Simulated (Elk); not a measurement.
Worked example: self-consistent single point of ZnS (R3m, 2 atoms in the cell) in Elk.

Computed with PBE, all-electron FP-LAPW, Elk's shipped species files, APW+lo basis with extra local orbitals (Elk).

```xyz
2
Lattice="0.0000 2.7185 2.7185 2.7185 0.0000 2.7185 2.7185 2.7185 0.0000" Properties=species:S:1:pos:R:3 pbc="T T T"
Zn     0.0289     0.0289     0.0289
S      1.3593     1.3593     1.3593
```

Reference input (self-consistent single point, DFT, PBE, all-electron FP-LAPW, Elk's shipped species files, APW+lo basis with extra local orbitals): xctype = 20; rgkmax = 7.5; stype = 3; swidth = 0.000734986 Ha; ngridk = 3 3 3; gmaxvr = 14 1/bohr; nxlo = 2; lorbcnd = true; rmtscf = 0.89; lmaxi = 3. This run's input differs from it in these lines:

```diff
@@ -19,3 +19,3 @@
 rmtscf
-  0.89
+  0.71
```

Output, abridged:

```
│ Self-consistent loop started │
│ Loop number : 1 │
 total energy                :     -2209.28788260
│ Loop number : 2 │
 total energy                :     -2210.46023833
RMS change in Kohn-Sham potential (target) :    1.275796460     (  0.1000000000E-05)
Absolute change in total energy (target)   :    1.172355737     (  0.1000000000E-03)
│ Loop number : 3 │
 total energy                :     -2209.39981919
RMS change in Kohn-Sham potential (target) :    1.278137792     (  0.1000000000E-05)
Absolute change in total energy (target)   :   0.7673302042     (  0.1000000000E-03)
│ Loop number : 4 │
   [... lines left out ...]
Absolute change in total energy (target)   :   0.1942792648E-01 (  0.1000000000E-03)
│ Loop number : 198 │
 total energy                :     -2208.66622919
RMS change in Kohn-Sham potential (target) :   0.4606009465E-01 (  0.1000000000E-05)
Absolute change in total energy (target)   :   0.8375239147     (  0.1000000000E-03)
│ Loop number : 199 │
 total energy                :     -2210.06373703
RMS change in Kohn-Sham potential (target) :   0.8189550859E-01 (  0.1000000000E-05)
Absolute change in total energy (target)   :    1.188126868     (  0.1000000000E-03)
│ Loop number : 200 │
Reached self-consistent loops maximum

Energies :
 Fermi                       :     0.170940333291
 total energy                :     -2201.12095285

Density of states at Fermi energy :    214.9301924
 (states/Hartree/unit cell)

Estimated indirect band gap :   0.1578619426E-02
 from k-point      5 to k-point      8
Estimated direct band gap   :   0.9255666205E-01
 at k-point      9

Charges :
 core                        :    22.00000000
 valence                     :    24.00000000
 interstitial                :    5.651718801
 muffin-tins (core leakage)
  species :    1 (Zn)
   atom    1                 :    27.36687815     (  0.4976236980E-02)
  species :    2 (S)
   atom    1                 :    12.98140305     (  0.1277062662E-01)
 total in muffin-tins        :    40.34828120
 total calculated charge     :    45.97454759
 total charge                :    46.00000000
 error                       :   0.2545241445E-01

│ Self-consistent loop stopped │
```

The run ended unconverged after 200 iterations. 

The starting cell has typed, rounded lattice constants, without a prior relaxation at this level. Its lattice was rescaled by up to half a per cent. One atom was moved a little off its site on purpose. Values depend on the basis (sphere radii, cutoffs, local orbitals), which need not be converged.

Cost on one core of a shared machine: roughly 4 min.
